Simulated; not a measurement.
Start of a relaxation of (Ca,Sr)Si alloy cell CaSrSi2 (CrB type start), prepared with a machine-learned potential:

```xyz
16
Lattice="-2.3382 5.5521 -3.9987 2.3382 -5.5521 -3.9987 -7.0025 -5.5469 0.0000" Properties=species:S:1:pos:R:3 pbc="T T T"
Sr     0.0369    -3.9525    -4.9984
Sr    -2.3013     1.5996    -4.9984
Ca    -4.6980    -3.9653    -0.9997
Ca    -4.6980    -3.9653    -4.9984
Sr    -2.3690    -1.5970    -2.9990
Sr    -2.3690    -1.5970    -6.9978
Ca    -4.6367    -7.1311    -2.9990
Ca    -6.9749    -1.5790    -2.9990
Si     0.0907    -0.6846    -4.9984
Si     0.0907    -0.6846    -0.9997
Si    -2.4323    -6.2811    -4.9984
Si    -4.7705    -0.7290    -4.9984
Si    -2.4228    -4.8649    -2.9990
Si    -4.7610     0.6872    -2.9990
Si    -6.9024    -4.8153    -6.9978
Si    -6.9024    -4.8153    -2.9990
```

The numbers are results of PBE (plane waves to 420 eV, PAW), not measurements. Scalar-relativistic, without spin–orbit coupling. Its k-point mesh 5×5×4, Fermi–Dirac width 0.05 eV.

Held fixed: nothing of the cell; free forces relaxed under 0.03 eV/Å.

Q: What does it relax into, and how much energy is released?

A: The energy falls by 0.090 eV, and the end has space group P2_1/m, which the start had and the run cannot lower.

```xyz
16
Lattice="-2.3428 5.5381 -3.9688 2.3428 -5.5381 -3.9688 -7.0225 -5.5356 0.0000" Properties=species:S:1:pos:R:3 pbc="T T T"
Sr     0.0212    -3.9678    -4.9611
Sr    -2.3216     1.5703    -4.9611
Ca    -4.6959    -4.0223    -0.9922
Ca    -4.6959    -4.0223    -4.9611
Sr    -2.3610    -1.5691    -2.9766
Sr    -2.3610    -1.5691    -6.9455
Ca    -4.6664    -7.0501    -2.9766
Ca    -7.0092    -1.5120    -2.9766
Si     0.0768    -0.7001    -4.9611
Si     0.0768    -0.7001    -0.9922
Si    -2.4232    -6.3071    -4.9611
Si    -4.7660    -0.7690    -4.9611
Si    -2.4167    -4.8367    -2.9766
Si    -4.7594     0.7014    -2.9766
Si    -6.9391    -4.7653    -6.9455
Si    -6.9391    -4.7653    -2.9766
```
